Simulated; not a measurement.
Si under load (space group Imma): band-edge transport data

Data:

```yaml
crystal:
  lattice:
    - [0.01710, 2.73719, 2.71093]
    - [2.73719, 0.01710, 2.71093]
    - [2.75429, 2.75429, 0.00000]
  atoms:
    - { symbol: Si, position: [0.24922, 0.24922, 0.25078] }
    - { symbol: Si, position: [0.00078, 0.00078, 0.99922] }
```

These are r2SCAN with spin-orbit coupling, rigid bands (plane waves, PAW) values and carry that method's errors. Condition of this run: uniaxial stress along [110] of -2 GPa (compression positive) (the target of the relaxation). Cell: cell and atoms relaxed with r2SCAN, then loaded as said.

```
Quantity                                                                                                                                                           Value
---------------------------------------------------------------------------------------------------------------------------------------  -------------------------------
band gap                                                                                                                                                         0.66 eV
electron conductivity mass (300 K, dilute)                                                                                               0.21 (x), 0.21 (y), 1.08 (z) mₑ
hole conductivity mass (300 K, dilute)                                                                                                                           0.34 mₑ (mean over x, y, z)
effective density of states N_c (300 K)                                                                                                                      1.2e19 cm⁻³
effective density of states N_v (300 K)                                                                                                                      1.0e19 cm⁻³
density-of-states mass, electrons                                                                                                                                0.60 mₑ
density-of-states mass, holes                                                                                                                                    0.54 mₑ
Seebeck coefficient, n-type 1e19 cm⁻³, 300 K                                                                                                                   -245 μV/K (x and y)
Seebeck coefficient, p-type 1e19 cm⁻³, 300 K                                                                                                                    283 μV/K
best p-type power factor at 300 K for τ = 10 fs (best of x, y and z; densities from 1e16 to 1e21 cm⁻³ tried, whether or not they can be reached)     13.2 μW/(cm·K²) at 1e20 cm⁻³
```

Here x, y and z are the cubic axes. The load makes [110] and [1-10] differ, which values along x and y don't show: electrons conduct better along [110], holes along [1-10].

Rigid bands; masses and Seebeck coefficients take one relaxation time τ for all states and one kind of carrier; polarons and phonon drag are left out.
